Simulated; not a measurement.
Consider FeGe (space group P6/mmm, No. 191; a = 4.991 Å, c = 4.116 Å; ferromagnetic; a cell from a computed database, its experimental status unchecked). Axes: x lies along a and z along c of the hexagonal cell.

Level of theory: Kohn–Sham DFT with the r2SCAN functional, run with PAW and 500 eV plane waves, no SOC, earlier PAW set.

Strains are applied to the cell and any free atomic positions relax; under biaxial strain the out-of-plane vector relaxes too; under stress the whole cell relaxes.

One change was made to it. Results:

```tsv
quantity	base	after
shortest interatomic distance	2.495 Å	2.443 Å
energy relative to the base (free energy F)	0 meV/atom	+14 meV/atom
largest site moment	2.40 μB	2.28 μB
```

**Question.** Which of these changes matches the shifts?
A. biaxial strain −2.12 %, plane normal [001], relaxed out of plane
B. biaxial strain −1.12 %, plane normal [001], relaxed out of plane
C. uniaxial stress, 2 GPa tension along x

**Answer.** A, biaxial strain −2.12 %, plane normal [001], relaxed out of plane. For comparison, the energy relative to the base in the other runs: biaxial strain −1.12 %, plane normal [001], relaxed out of plane gives +3.7 meV/atom; uniaxial stress, 2 GPa tension along x gives +0.9 meV/atom.

The magnetic state is the one reached from the starting moments; the real material's order can differ, and small cells can't hold many antiferromagnetic ones. Without a gap, meshes like the base's 11×11×11 leave anisotropic stresses uncertain by several tenths of a GPa, and small strain energies with them. Stability under load was not tested beyond the relaxation.
